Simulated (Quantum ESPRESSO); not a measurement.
The steps of a band-structure calculation for Tc (P1, 4 atoms in the cell) with Quantum ESPRESSO.

Method: LDA (PZ), GBRV 1.5 ultrasoft (LDA) pseudopotentials (plane waves; Quantum ESPRESSO).

Step 1 (scf):

```fortran
&CONTROL
 calculation = 'scf'
 prefix = 'run'
 outdir = './tmp'
 pseudo_dir = './'
 tprnfor = .true.
 tstress = .true.
/
&SYSTEM
 ibrav = 0
 nat = 4
 ntyp = 1
 ecutwfc = 40
 ecutrho = 320
 occupations = 'smearing'
 smearing = 'cold'
 degauss = 0.0147
/
&ELECTRONS
 conv_thr = 1.0d-9
 mixing_beta = 0.7
/
ATOMIC_SPECIES
Tc    97.9072  tc_lda_v1.uspp.F.UPF
ATOMIC_POSITIONS {angstrom}
Tc   -0.1336985738    0.0534515305    0.0510570770
Tc    0.0077085590   -0.0259583084    4.4266538342
Tc    0.0148884216    1.6331576503    2.1677684295
Tc    1.4807815932    0.7117041277    6.5090406593
K_POINTS {automatic}
6 6 2  0 0 0
CELL_PARAMETERS {angstrom}
   2.7393600000     0.0000000000     0.0000000000
  -1.3696800000     2.3723550000     0.0000000000
   0.0000000000     0.0000000000     8.7696800000
```

Step 2 (bands):

```fortran
&CONTROL
 calculation = 'bands'
 prefix = 'run'
 outdir = './tmp'
 pseudo_dir = './'
 verbosity = 'high'
/
&SYSTEM
 ibrav = 0
 nat = 4
 ntyp = 1
 ecutwfc = 40
 ecutrho = 320
 occupations = 'smearing'
 smearing = 'cold'
 degauss = 0.0147
 nbnd = 38
/
&ELECTRONS
 conv_thr = 1.0d-9
 startingwfc = 'random'
 diago_thr_init = 1.0d-6
 diagonalization = 'cg'
/
ATOMIC_SPECIES
Tc    97.9072  tc_lda_v1.uspp.F.UPF
ATOMIC_POSITIONS {angstrom}
Tc   -0.1336985738    0.0534515305    0.0510570770
Tc    0.0077085590   -0.0259583084    4.4266538342
Tc    0.0148884216    1.6331576503    2.1677684295
Tc    1.4807815932    0.7117041277    6.5090406593
K_POINTS {crystal_b}
12
  0.00000000   0.00000000   0.00000000  13  ! G
  0.50000000   0.00000000   0.00000000   8  ! M
  0.33333333   0.33333333   0.00000000  15  ! K
  0.00000000   0.00000000   0.00000000   4  ! G
  0.00000000   0.00000000   0.50000000  13  ! A
  0.50000000   0.00000000   0.50000000   8  ! L
  0.33333333   0.33333333   0.50000000  15  ! H
  0.00000000   0.00000000   0.50000000   1  ! A
  0.50000000   0.00000000   0.50000000   4  ! L
  0.50000000   0.00000000   0.00000000   1  ! M
  0.33333333   0.33333333   0.00000000   4  ! K
  0.33333333   0.33333333   0.50000000   1  ! H
CELL_PARAMETERS {angstrom}
   2.7393600000     0.0000000000     0.0000000000
  -1.3696800000     2.3723550000     0.0000000000
   0.0000000000     0.0000000000     8.7696800000
```

Step 3 (bands.x):

```fortran
&BANDS
 prefix = 'run'
 outdir = './tmp'
 filband = 'bands.dat'
 lsym = .false.
/
```

Output of bands (abridged):

```
     Atomic positions and unit cell read from directory:
     ./tmp/run.save/
     G-vector sticks info
     --------------------
     sticks:   dense  smooth     PW     G-vecs:    dense   smooth      PW
     Sum         583     301     91                37229    13195    2359

     bravais-lattice index     =            0
     lattice parameter (alat)  =       5.1766  a.u.
     unit-cell volume          =     384.5999 (a.u.)^3
   [... lines left out ...]

     Dense  grid:    37229 G-vectors     FFT dimensions: (  30,  30,  96)

     Smooth grid:    13195 G-vectors     FFT dimensions: (  24,  24,  72)

     The potential is recalculated from file :
     ./tmp/run.save/charge-density

     negative rho (up, down):  5.067E-01 0.000E+00

     Band Structure Calculation
     CG style diagonalization

     ethr =  1.00E-06,  avg # of iterations = 31.1

     End of band structure calculation

          k = 0.0000 0.0000 0.0000 (  1641 PWs)   bands (ev):

   -44.1862 -44.0909 -44.0089 -43.9140 -16.9083 -16.3628 -16.0694 -15.7474
   -15.7096 -15.6700 -15.6387 -15.6011 -15.5903 -15.5223 -15.5098 -15.4637
    15.1499  16.9955  17.0664  17.0864  20.1029  20.6308  20.6571  20.6588
    20.6870  20.8951  20.9709  21.1661  21.2929  21.5045  21.5684  22.6353
    22.8614  23.6273  23.7578  24.2674  24.3467  24.6337

          k = 0.0385 0.0222 0.0000 (  1623 PWs)   bands (ev):

   -44.1834 -44.0885 -44.0071 -43.9128 -16.9023 -16.3629 -16.0748 -15.7568
   -15.7197 -15.6773 -15.6437 -15.6066 -15.5980 -15.5291 -15.5181 -15.4663
    15.2065  17.0462  17.1186  17.1388  20.0177  20.5948  20.6348  20.6735
    20.7043  20.8398  20.9443  21.2000  21.3310  21.5175  21.6105  22.5414
    22.8488  23.6269  23.8022  23.9562  24.3205  24.6676

   [... 85 blocks of this kind left out ...]
```

Output of bands.x (abridged):

```
     Reading xml data from directory:

     ./tmp/run.save/

     G-vector sticks info
     --------------------
     sticks:   dense  smooth     PW     G-vecs:    dense   smooth      PW
     Sum         583     301     91                37229    13195    2359

     negative rho (up, down):  5.067E-01 0.000E+00
     Reading collected, re-writing distributed wavefunctions
     high-symmetry point:  0.0000 0.0000 0.0000   x coordinate   0.0000
     high-symmetry point:  0.5000 0.2887 0.0000   x coordinate   0.5774
     high-symmetry point:  0.3333 0.5774 0.0000   x coordinate   0.9107
     high-symmetry point:  0.0000 0.0000 0.0000   x coordinate   1.5774
     high-symmetry point:  0.0000 0.0000 0.1562   x coordinate   1.7335
     high-symmetry point:  0.5000 0.2887 0.1562   x coordinate   2.3109
     high-symmetry point:  0.3333 0.5774 0.1562   x coordinate   2.6442
     high-symmetry point:  0.0000 0.0000 0.1562   x coordinate   3.3109
     high-symmetry point:  0.5000 0.2887 0.1562   x coordinate   3.3109
     high-symmetry point:  0.5000 0.2887 0.0000   x coordinate   3.4671
     high-symmetry point:  0.3333 0.5774 0.0000   x coordinate   3.4671
     high-symmetry point:  0.3333 0.5774 0.1562   x coordinate   3.6233

     Plottable bands (eV) written to file bands.dat.gnu
     Bands written to file bands.dat

   JOB DONE.
```

The starting cell comes from a database of computed structures (which also holds hypothetical and non-ambient phases and stackings), without a prior relaxation at this level. Its atoms were displaced at random from the sites of space group no. 194. Spin polarisation is off.
